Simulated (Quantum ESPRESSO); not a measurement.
Worked example: self-consistent single point of a (111) slab of WC (cut from a parent of space group no. 187; 8 atoms in the cell) in Quantum ESPRESSO.

Method: PBE, PseudoDojo standard norm-conserving (PBE) pseudopotentials (plane waves; Quantum ESPRESSO).

The change in words: lattice scaled in the plane by 0.98. Reference geometry:
```
WC
1.0
    4.06927     0.00000     0.00000
    0.93552     3.96028     0.00000
    0.00000     0.00000    14.54020
W C
4 4
Direct
  0.41605   0.41605   0.38848
  0.81170   0.81170   0.47770
  0.20734   0.20734   0.56691
  0.60298   0.60298   0.65613
  0.88490   0.55157   0.34387
  0.28054   0.94721   0.43309
  0.67618   0.34285   0.52230
  0.07182   0.73849   0.61152
```

Reference input (self-consistent single point, DFT, PBE, plane waves, PseudoDojo standard norm-conserving (PBE) pseudopotentials): ecutwfc = 85 Ry; occupations = smearing; smearing = fermi-dirac; degauss = 0.0036749 Ry; mixing_mode = local-TF; potentials = {W: W.upf, C: C.upf}; K_POINTS = automatic 5 5 1 0 0 0; conv_thr = 1e-09 Ry; mixing_beta = 0.3. This run's input differs from it in these lines:

```diff
@@ -36,4 +36,4 @@
 CELL_PARAMETERS angstrom
-   4.0692720000     0.0000000000     0.0000000000
-   0.9355200000     3.9602760000     0.0000000000
+   3.9878870000     0.0000000000     0.0000000000
+   0.9168100000     3.8810700000     0.0000000000
    0.0000000000     0.0000000000    14.5402000000
```

Output (repeated stretches shortened):

```
     Self-consistent Calculation

     iteration #  1     ecut=    85.00 Ry     beta= 0.30

     total energy              =    -654.56732917 Ry
     estimated scf accuracy    <       4.44870097 Ry

     iteration #  2     ecut=    85.00 Ry     beta= 0.30

     total energy              =    -654.19538180 Ry
     estimated scf accuracy    <       1.97149080 Ry

     iteration #  3     ecut=    85.00 Ry     beta= 0.30

     total energy              =    -654.37380719 Ry
     estimated scf accuracy    <       0.45480465 Ry

   [... 20 blocks of this kind left out ...]

     iteration # 24     ecut=    85.00 Ry     beta= 0.30

     total energy              =    -654.43798989 Ry
     estimated scf accuracy    <       0.00000002 Ry

     iteration # 25     ecut=    85.00 Ry     beta= 0.30
     End of self-consistent calculation

     the Fermi energy is     4.9957 ev

!    total energy              =    -654.43798989 Ry
     estimated scf accuracy    <          5.0E-10 Ry
     smearing contrib. (-TS)   =      -0.00372594 Ry
     internal energy E=F+TS    =    -654.43426395 Ry

     convergence has been achieved in  25 iterations

     Forces acting on atoms (cartesian axes, Ry/au):

     atom    1 type  1   force =    -0.03025068    0.05700531   -0.05975317
     atom    2 type  1   force =     0.01228974   -0.03244858   -0.01856127
     atom    3 type  1   force =     0.01124170   -0.02800091    0.01542189
     atom    4 type  1   force =    -0.00382259    0.02472155   -0.08504141
     atom    5 type  2   force =    -0.00828570   -0.04333334    0.05646309
   [... lines left out ...]

     Total force =     0.167079     Total SCF correction =     0.000037

          total   stress  (Ry/bohr**3)                   (kbar)     P=      -31.53
  -0.00025913  -0.00009738   0.00007113          -38.12      -14.33       10.46
  -0.00009738  -0.00015616   0.00003312          -14.33      -22.97        4.87
   0.00007113   0.00003312  -0.00022781           10.46        4.87      -33.51

   JOB DONE.
```

The run converged in 25 iterations. Against the reference run the free energy falls by 43.4 meV/atom and the largest force goes from 2.888 to 2.279 eV/Å.

The starting cell comes from a database of computed structures (which also holds hypothetical and non-ambient phases and stackings), without a prior relaxation at this level. The slab is cut from that crystal, and its faces are unrelaxed. Its lattice was rescaled in the plane by a random factor within 2.5 % of one. For this run, on top of that: lattice scaled in the plane by 0.98. Spin polarisation is off. The two faces of this cut differ, and no dipole correction was used. Forces in this geometry exceed 1 eV/Å.

Cost on one core of a shared machine: roughly 7 min.
